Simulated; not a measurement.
BeSe under load (space group F-43m), r2SCAN with spin-orbit coupling, rigid bands run with an electronic-structure code. Condition of this run: hydrostatic pressure 5 GPa (the target of the relaxation). Band gap 2.86 eV, N_c = 1.81e19 cm⁻³ and N_v = 2.17e19 cm⁻³ at 300 K, conductivity masses of 0.344 mₑ (electrons) and 0.554 mₑ (holes). Take k_BT = 0.02585 eV.

Task: A film of it is 2 nm thick. Estimate the confinement energies in an infinite well.

Result: ħ²π²/(2m t²) = 0.376 eV·nm²/(m/mₑ × t²) gives 273 meV for electrons and 170 meV for holes, so the gap would widen to about 3.30 eV. Finite barriers and nonparabolic bands lower this, and with several valleys or bands the heaviest mass along the normal sets the lowest level, not this average.

Task: Find the intrinsic carrier density and the intrinsic Fermi level.

Result: n_i = √(N_c N_v) exp(−E_g/2k_BT) = 1.98e19 × exp(−55.31) = 1.9e-5 cm⁻³. The level lies (k_BT/2) ln(N_v/N_c) = 2 meV from mid-gap (positive towards the conduction band). Each 0.1 eV added to the gap lowers n_i by a factor of 6.9.

Task: What thermal injection velocity √(2k_BT/πm) limits a ballistic channel?

Result: 9.17e6 cm/s for electrons and 7.23e6 cm/s for holes, a ratio of √(m_h/m_e) = 1.27, for dilute carriers.

Rigid bands with the computed gap; masses take one relaxation time for all states.
